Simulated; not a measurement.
A computed series for ZnNi3C: response to strain

Base system: ZnNi3C in the anti-perovskite structure (space group Pm-3m, No. 221; a = 3.7201 Å; non-magnetic; a cell from a computed database, its experimental status unchecked). Axes: x, y, z lie along the cube axes.

Strains are applied to the cell and any free atomic positions relax; under biaxial strain the out-of-plane vector relaxes too.

Computed with PBEsol (PAW; 420 eV plane waves; scalar-relativistic without spin-orbit coupling).

Notes on the quantities. energy relative to the base: free energy F; pressure: mean of the normal stresses, compression positive.

```json
[
 {"change": "base", "space group": "Pm-3m (No. 221)", "energy relative to the base": "0 meV/atom", "pressure": "0.0 GPa"},
 {"change": "biaxial strain +0.91 %, plane normal [001], relaxed out of plane", "space group": "P4/mmm (No. 123)", "energy relative to the base": "+2.3 meV/atom", "pressure": "-2.6 GPa"},
 {"change": "isotropic strain +2.60 %", "space group": "Pm-3m (No. 221)", "energy relative to the base": "+39 meV/atom", "pressure": "-14.2 GPa"},
 {"change": "uniaxial strain ε_zz = −1.37 %", "space group": "P4/mmm (No. 123)", "energy relative to the base": "+2.5 meV/atom", "pressure": "3.2 GPa"}
]
```

Without a gap, meshes like the base's 13×13×13 leave anisotropic stresses uncertain by several tenths of a GPa, and small strain energies with them. Whether these cells are dynamically stable was not tested. Starting moments died away, wholly or in part, for the base; another magnetic solution may exist. The final runs are not spin-polarised. ZnNi3C has a high density of states at the Fermi level and may be magnetic at this level.
